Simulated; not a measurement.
# A self-consistent single point of PtAl2 (I4mm, 3 atoms in the cell) with the unnamed code

Computed with PBE (plane waves, PAW; the unnamed code).

This input was run:

Unnamed-code input:
```yaml
# PtAl2
crystal:
  lattice:
    - [0.00000000, 2.96386500, 2.96386500]
    - [2.96386500, 0.00000000, 2.96386500]
    - [2.96386500, 2.96386500, 0.00000000]
  atoms:
    - { symbol: Al, position: [0.25000000, 0.25000000, 0.25000000] }
    - { symbol: Al, position: [0.75000000, 0.75000000, 0.75000000] }
    - { symbol: Pt, position: [0.00843500, 0.00843500, -0.00843500] }
basis:
  ecutwfc: 30.9 Ry
kpoints:
  mp_grid: { grid: [10, 10, 10] }
hamiltonian:
  xc: pbe
  pseudopotentials: { kind: paw }
scf:
  occupations: { method: gaussian, width: 0.0073 Ry }
output:
  forces: true
  eigenvalues: true
  stress: true
```

Log, with long lists cut:

```
WARN dft: RAYON_NUM_THREADS=1 ignored (pool sized by the plan → 1); use --threads N
Pseudopotentials: kind: paw
Pseudopotential: Al, paw, valence charge 3
Pseudopotential: Pt, paw, valence charge 18
Crystal: 3 atoms, lattice volume = 52.072 Å³
Basis set: ecut = 420.4159175005146 eV, 965 PW (Γ), exchange–correlation on 60×60×60 points (8 copies of the dense FFT grid, shifted against one another)
Bands: 16, of which v1, the nominal top of the filled ones, is band 12 counted from 1 (11 counted from 0)
Symmetry: 8 space group operations
Space group: I4mm (ITA 107), of the structure as read, at distance tolerance 3.7e-5 Å
k-points: 102 of 1000 (time reversal used)
Initial density: superposition of atomic densities (neutral atoms: chi_scale 0, normalization atom), corrected by the library's trained network
Initial wavefunctions: pseudopotential atomic-orbital guess
Eigensolver: davidson
Functional: x = pbe(κ = 0.804, μ = 0.2195149727645171), c = pbe(β = 0.06672455060314922)
SCF iter   1: F=—  HF=-13600.666033 eV  |F-HF|=—  |Δ(HF+E_count)|=         —  Δρ=1.48e-3  dr2=1.16e-3  ethr=1.77e-3  ⟨swp⟩=5.2  Hψ=8503  notcnv=0
all-band conjugate gradients solve this SCF's bands
preconditioner: auto → none
SCF iter   2: F=—  HF=-13600.666380 eV  |F-HF|=—  |Δ(HF+E_count)|=   3.48e-4  Δρ=6.59e-4  dr2=1.63e-4  ethr=4.82e-6  ⟨swp⟩=2.3  Hψ=3256  notcnv=0
SCF iter   3: F=—  HF=-13600.666473 eV  |F-HF|=—  |Δ(HF+E_count)|=   9.31e-5  Δρ=8.84e-5  dr2=1.44e-6  ethr=6.80e-7  ⟨swp⟩=2.0  Hψ=2377  notcnv=0
SCF iter   4: F=—  HF=-13600.666439 eV  |F-HF|=—  |Δ(HF+E_count)|=   3.45e-5  Δρ=2.20e-5  dr2=1.40e-7  ethr=5.98e-9  ⟨swp⟩=2.0  Hψ=2426  notcnv=0
iter 5 did not close the SCF: its close was put off for the readings that it lacked (scf_convergence_deferred on its scf_iter line)
SCF iter   5: F=-13600.666439 eV  HF=-13600.666439 eV  |F-HF|=5.53e-9  |Δ(HF+E_count)|=   1.45e-7  Δρ=6.51e-6  dr2=1.73e-8  ethr=5.84e-10  ⟨swp⟩=2.0  Hψ=2452  notcnv=0
SCF iter   6: F=-13600.666439 eV  HF=-13600.666439 eV  |F-HF|=7.53e-10  |Δ(HF+E_count)|=   1.27e-8  Δρ=1.29e-6  dr2=6.45e-10  ethr=7.21e-11  ⟨swp⟩=3.0  Hψ=6173  notcnv=0
the search or the solves at the SCF's close seem to have found levels that the self-consistency loop had missed (the run counts 1) …
SCF 1 converged in 6 iterations: F = -13600.666439 eV  dr2 = 6.45e-10
SCF converged after 6 iterations
Free energy (F): -13600.666439 eV
Harris-Foulkes:  -13600.666439 eV  (|F-HF|=7.53e-10)
Internal energy: -13600.661568 eV  (E = F + TS)
E sigma→0 (E₀):  -13600.664004 eV
Entropy (-TS):   -0.004871 eV (-1.624 meV/atom)
Fermi energy:    11.244337 eV
--- Per-component energies (eV) ---
  E_band       = -313.670097
  E_kinetic    = 686.602964
  E_local      = -2710.822425  (includes V_loc(G=0)·N_el)
  E_nonlocal   = 217.478710
  E_hartree    = 1076.686243
  E_xc         = -343.317033
  E_vxc        = -363.498204  (∫ρ·V_xc dr)
  E_paw        = -10388.709973  (= ΣΔE_a)
  E_vpaw       = -296.804534  (= ΣTr[D̂ρ^β])
  E_aug_tail   = 0.000188  (compensation charges beyond the density's cutoff)
  E_ewald      = -2138.580242
  E_smearing   = -0.004871  (= −TS)
  E_closure    = -0.000000  (closes the sum)
  Σ components = -13600.666439   (vs F -13600.666439, Δ=0.00e0)
--- Forces (eV/Å), atoms counted from 1 ---
  atom   1  Al     0.00000000     0.00000000     0.21043062
  atom   2  Al    -0.00000000    -0.00000000     0.21043062
  atom   3  Pt     0.00000000     0.00000000    -0.42082824
  max |Σ_I F_I| component: 3.30e-5 eV/Å
--- Stress (GPa, compression-positive) ---
        1.388395       0.000000       0.000000
        0.000000       1.388395       0.000000
        0.000000       0.000000       1.302293
  P = ⅓ Tr σ = 1.3597 GPa (13.597 kbar)
  The stress holds the Pulay correction. Without it, at fixed plane waves, as pw.x and ABINIT print it: P = 1.3028 GPa
--- Band table (eV; the first three rows and the last of 102) ---
  k-point 0: bands = ["-87.5844", "-41.8168", "-41.8168", "-41.8152", "1.0994", "6.2462", "6.2517", "6.2517", "7.5889", "7.5916", "14.1460", "15.0569", "15.0569", "15.0680", "16.6218", "16.6218"]
  k-point 1: bands = ["-87.5845", "-41.8170", "-41.8169", "-41.8153", "1.2362", "6.1673", "6.2939", "6.2973", "7.5732", "7.5759", "13.3988", "14.4089", "14.6745", "14.6958", "17.0370", "17.0552"]
  k-point 2: bands = ["-87.5844", "-41.8175", "-41.8170", "-41.8155", "1.6369", "5.9572", "6.4050", "6.4083", "7.5574", "7.5602", "11.3469", "13.9244", "13.9267", "14.7851", "16.7567", "16.8664"]
  k-point 101: bands = ["-87.5844", "-41.8177", "-41.8177", "-41.8176", "5.0282", "5.2145", "5.4718", "7.5061", "7.5061", "7.8745", "8.0788", "9.6779", "9.6779", "14.3392", "14.6205", "19.2897"]
```

The run converged in 6 iterations.

The starting cell has typed, rounded lattice constants, without a prior relaxation at this level. Its lattice was rescaled by up to half a per cent. One atom was moved a little off its site on purpose. Spin-orbit coupling is off. Spin polarisation is off. The unnamed code's pressure includes its estimate of the finite-basis (Pulay) stress.
